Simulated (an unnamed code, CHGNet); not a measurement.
For TaN (P-62m, No. 189), the machine-learned potential CHGNet-r²SCAN (trained on r²SCAN data) gives:

- equilibrium lattice constant a = 5.207 Å
- c axis length = 2.914 Å

Task: What does r²SCAN+rVV10 (unnamed code, plane waves, PAW) give for the same quantities?

Result: 
- lattice constant a: 5.189 Å (falls by 0.3 %)
- lattice parameter c: 2.905 Å (shrinks by 0.3 %)

Changes are worked out from the printed values.

Unless a cell is named, each level is at its own relaxed cell (CHGNet-r²SCAN 11.40, r²SCAN+rVV10 11.29 Å³/atom).

Levels without +SOC leave out spin–orbit coupling, which shifts energies and cells of such heavy elements.

The unnamed code's density-functional and Hartree–Fock values are scalar-relativistic unless marked +SOC, with PAW data made under PBE.
